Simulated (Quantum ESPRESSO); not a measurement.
Output of a Quantum ESPRESSO run (abridged):

```
     Message from routine setup:
     using ibrav=0 with symmetry is DISCOURAGED, use correct ibrav instead
     G-vector sticks info
     --------------------
     sticks:   dense  smooth     PW     G-vecs:    dense   smooth      PW
     Sum        2839    2245    685                46411    33011    5461

     bravais-lattice index     =            0
     lattice parameter (alat)  =      14.3133  a.u.
     unit-cell volume          =     970.4856 (a.u.)^3
     number of atoms/cell      =           14
     number of atomic types    =            2
     number of electrons       =        64.00
     number of Kohn-Sham states=           38
     kinetic-energy cutoff     =      40.0000  Ry
     charge density cutoff     =     200.0000  Ry
     scf convergence threshold =      1.0E-09
     mixing beta               =       0.7000
     number of iterations used =            8  plain     mixing
     Exchange-correlation= SLA  PW   PBE  PBE
                           (   1   4   3   4   0   0   0)

     crystal axes: (cart. coord. in units of alat)
               a(1) = (   1.000000   0.000000   0.000000 )
               a(2) = (  -0.500000   0.866025   0.000000 )
               a(3) = (   0.000000   0.000000   0.382151 )

     reciprocal axes: (cart. coord. in units 2 pi/alat)
               b(1) = (  1.000000  0.577350 -0.000000 )
               b(2) = ( -0.000000  1.154701  0.000000 )
               b(3) = (  0.000000 -0.000000  2.616768 )

     ./si_pbe_v1.uspp.F.UPF
     Pseudo is Ultrasoft + core correction, Zval =  4.0
     Using radial grid of  899 points,  6 beta functions with:
     Q(r) pseudized with  8 coefficients,  rinner =    0.900   0.900   0.900
                                                       0.900   0.900

     ./n_pbe_v1.2.uspp.F.UPF
     Pseudo is Ultrasoft + core correction, Zval =  5.0
     Using radial grid of  729 points,  4 beta functions with:
   [... lines left out ...]
                       cart. coord. in units 2pi/alat
        k(    1) = (   0.0000000   0.0000000   0.0000000), wk =   0.0370370
        k(    2) = (   0.0000000   0.0000000   0.4361280), wk =   0.0740741
        k(    3) = (   0.0000000   0.0000000   0.8722559), wk =   0.0740741
        k(    4) = (   0.0000000   0.0000000  -1.3083839), wk =   0.0370370
        k(    5) = (  -0.0000000   0.3849002   0.0000000), wk =   0.2222222
        k(    6) = (  -0.0000000   0.3849002   0.4361280), wk =   0.4444444
        k(    7) = (  -0.0000000   0.3849002   0.8722559), wk =   0.4444444
        k(    8) = (  -0.0000000   0.3849002  -1.3083839), wk =   0.2222222
        k(    9) = (   0.3333333   0.5773503   0.0000000), wk =   0.0740741
        k(   10) = (   0.3333333   0.5773503   0.4361280), wk =   0.1481481
        k(   11) = (   0.3333333   0.5773503   0.8722559), wk =   0.1481481
        k(   12) = (   0.3333333   0.5773503  -1.3083839), wk =   0.0740741

     Dense  grid:    46411 G-vectors     FFT dimensions: (  72,  72,  30)

     Smooth grid:    33011 G-vectors     FFT dimensions: (  60,  60,  24)

     Initial potential from superposition of free atoms

     starting charge      63.9959, renormalised to      64.0000
     Self-consistent Calculation

     iteration #  1     ecut=    40.00 Ry     beta= 0.70
     Davidson diagonalization with overlap
     ethr =  1.00E-02,  avg # of iterations =  2.9

     total energy              =    -218.15004727 Ry
     estimated scf accuracy    <       4.16894465 Ry

     iteration #  2     ecut=    40.00 Ry     beta= 0.70
     Davidson diagonalization with overlap
     ethr =  6.51E-03,  avg # of iterations =  2.0

     total energy              =    -219.51382883 Ry
     estimated scf accuracy    <       1.84935526 Ry

     iteration #  3     ecut=    40.00 Ry     beta= 0.70
     Davidson diagonalization with overlap
     ethr =  2.89E-03,  avg # of iterations =  2.0

     total energy              =    -219.76842913 Ry
     estimated scf accuracy    <       0.03193052 Ry

   [... 7 blocks of this kind left out ...]

     iteration # 11     ecut=    40.00 Ry     beta= 0.70
     Davidson diagonalization with overlap
     ethr =  5.88E-10,  avg # of iterations =  2.0

     total energy              =    -219.78374154 Ry
     estimated scf accuracy    <          1.2E-09 Ry

     iteration # 12     ecut=    40.00 Ry     beta= 0.70
     Davidson diagonalization with overlap
     ethr =  1.88E-12,  avg # of iterations =  5.3
     End of self-consistent calculation

          k = 0.0000 0.0000 0.0000 (  4169 PWs)   bands (ev):

    -9.9159  -8.4601  -8.4601  -7.8932  -7.6259  -7.6259  -6.4389  -5.9584
     0.4406   0.4406   0.4928   1.0985   1.0985   2.4772   2.4772   3.4191
     3.5998   4.2502   4.2502   4.3876   4.3876   4.8514   4.8514   5.3376
     5.4110   6.8464   6.8464   7.1770   7.1770   7.9418   7.9505   8.1465
    12.7810  13.2524  13.2524  13.3272  13.7655  13.7655

          k = 0.0000 0.0000 0.4361 (  4157 PWs)   bands (ev):

    -9.5774  -8.1561  -8.1561  -7.6527  -7.3670  -7.3670  -6.3123  -5.9363
     0.3988   0.3988   0.7145   1.1259   1.1259   2.4042   2.5738   2.5738
     3.2807   3.2974   3.2974   3.4258   3.4258   4.4503   5.0196   5.0196
     5.1052   6.7734   6.7734   6.8313   7.1778   7.1778   7.2936   8.4249
    14.2711  14.3281  14.3281  14.4853  14.4853  14.5962

   [... 10 blocks of this kind left out ...]

     the Fermi energy is     9.9760 ev

!    total energy              =    -219.78374154 Ry
     estimated scf accuracy    <          8.7E-10 Ry
     smearing contrib. (-TS)   =      -0.00000000 Ry
     internal energy E=F+TS    =    -219.78374154 Ry

     The total energy is F=E-TS. E is the sum of the following terms:
     one-electron contribution =     -22.80064300 Ry
     hartree contribution      =      52.16677892 Ry
     xc contribution           =     -71.22116924 Ry
     ewald contribution        =    -177.92870823 Ry

     convergence has been achieved in  12 iterations

     Forces acting on atoms (cartesian axes, Ry/au):

     atom    1 type  1   force =     0.01979085    0.04886647    0.00000000
     atom    2 type  1   force =    -0.03242418    0.04157262    0.00000000
     atom    3 type  1   force =    -0.05221503   -0.00729385    0.00000000
     atom    4 type  1   force =    -0.01979085   -0.04886647    0.00000000
     atom    5 type  1   force =     0.03242418   -0.04157262    0.00000000
     atom    6 type  1   force =     0.05221503    0.00729385    0.00000000
     atom    7 type  2   force =     0.00000000    0.00000000   -0.00000000
     atom    8 type  2   force =    -0.00000000   -0.00000000    0.00000000
     atom    9 type  2   force =     0.01419156   -0.07070747    0.00000000
     atom   10 type  2   force =     0.06833024   -0.02306348   -0.00000000
     atom   11 type  2   force =     0.05413868    0.04764398    0.00000000
     atom   12 type  2   force =    -0.01419156    0.07070747    0.00000000
     atom   13 type  2   force =    -0.06833024    0.02306348   -0.00000000
     atom   14 type  2   force =    -0.05413868   -0.04764398    0.00000000

     Total force =     0.218823     Total SCF correction =     0.000034

          total   stress  (Ry/bohr**3)                   (kbar)     P=      103.64
   0.00047305   0.00000000  -0.00000000           69.59        0.00       -0.00
   0.00000000   0.00047305   0.00000000            0.00       69.59        0.00
  -0.00000000   0.00000000   0.00116752           -0.00        0.00      171.75

   JOB DONE.
```

### Question
What input produced this log?

### Answer
Other spellings and defaults could give the same log, and not every line can be read from it. The input that was run (DFT, PBE, plane waves, GBRV 1.5 ultrasoft (PBE) pseudopotentials):

```fortran
&CONTROL
    calculation = 'scf'
    prefix = 'pwscf'
    outdir = './tmp'
    pseudo_dir = './'
    tprnfor = .true.
    tstress = .true.
/
&SYSTEM
    ibrav = 0
    celldm(1) = 14.313347334
    nat = 14
    ntyp = 2
    ecutwfc = 40
    ecutrho = 200
    occupations = 'smearing'
    smearing = 'gauss'
    degauss = 0.0099958
/
&ELECTRONS
    conv_thr = 1.0d-9
/
ATOMIC_SPECIES
Si    28.0850  si_pbe_v1.uspp.F.UPF
N     14.0070  n_pbe_v1.2.uspp.F.UPF
CELL_PARAMETERS {alat}
   1.000000000     0.000000038     0.000000000
  -0.500000033     0.866025385     0.000000000
   0.000000000     0.000000000     0.382150834
ATOMIC_POSITIONS {crystal}
Si    0.174200000    0.767800000    0.250000000
Si    0.406400000    0.174200000    0.750000000
Si    0.232200000    0.406400000    0.250000000
Si    0.825800000    0.232200000    0.750000000
Si    0.593600000    0.825800000    0.250000000
Si    0.767800000    0.593600000    0.750000000
N     0.333333333    0.666666667    0.250000000
N     0.666666667    0.333333333    0.750000000
N     0.329000000    0.039000000    0.250000000
N     0.290000000    0.329000000    0.750000000
N     0.961000000    0.290000000    0.250000000
N     0.671000000    0.961000000    0.750000000
N     0.710000000    0.671000000    0.250000000
N     0.039000000    0.710000000    0.750000000
K_POINTS {automatic}
3 3 6  0 0 0
```

The starting cell comes from a database of published, mostly measured structures (it also holds non-ambient and calculated ones), without a prior relaxation at this level. Its lattice was rescaled by a random factor within 2.5 % of one. With a pressure of about 10 GPa the cell is away from its equilibrium volume at this level. Forces in this geometry exceed 1 eV/Å.
